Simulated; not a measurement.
Consider a (110) superlattice of 7 layers of ZnTe and 7 of CuI (both in the zinc blende type), in-plane lattice that of ZnTe; the cell holds Zn7Te7Cu7I7.

The numbers are results of PBE (plane waves to 420 eV, PAW), not measurements. Spin–orbit coupling is left out; with elements this heavy it can move edges by tenths of an eV. Its k-point mesh 6×4×1, Fermi–Dirac width 0.01 eV.

Q: Predict its period and gap.

A: period: 30.22 Å
in-plane lattice vector: 4.370 Å
PBE gap of the superlattice over the mesh and listed points off it: 0.85 eV
